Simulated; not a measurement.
AlAs: x(Ga) = 0.75, 8 atoms, Cm

The reference is AlAs in the zinc blende structure (space group F-43m, No. 216; a = 5.7281 Å).

The other end (x = 1) is GaAs in the zinc blende structure (space group F-43m, No. 216): 23.71 Å³/atom, gap 0.16 eV.

Now apply this change: Ga replaces 75.0 % of the Al, ordered in a cell of 8 atoms (starting symmetry Cm) and fully relaxed.

Level of theory: PBE (PAW, no SOC), earlier PAW set. Γ-centred 9×9×5 mesh, Fermi–Dirac width 0.05 eV, for the changed cell.

Volume per atom: 23.66 Å³ (base 23.49 Å³)
Density: 4.70 g/cm³ (base 3.60 g/cm³)
Shortest interatomic distance: 2.479 Å (base 2.480 Å)
Band gap: 0.49 eV (base 1.50 eV)
Gap character (in this cell's own zone, which can be folded): direct at Γ
Valence-band top at Γ (three highest levels, from the VBM): 0.00, -0.01, -0.02 eV (base 0.00, 0.00, 0.00 eV)
Mixing energy: +2 meV/atom
The gap of AlAs is indirect (Γ to X), while those of GaAs and of this cell are direct at Γ, so the fall in the gap is not that of one and the same transition.
Mean first-shell distances: Al–As 2.480 Å (end compound 2.480 Å), Ga–As 2.488 Å (end compound 2.488 Å)

Each cell is one ordered arrangement of few atoms, which overstates ordering effects compared with a random alloy. No phonon test of stability was made. A zero or small gap of GaAs can be the functional's error rather than a property of the material. k-point labels follow each cell's own Brillouin zone.
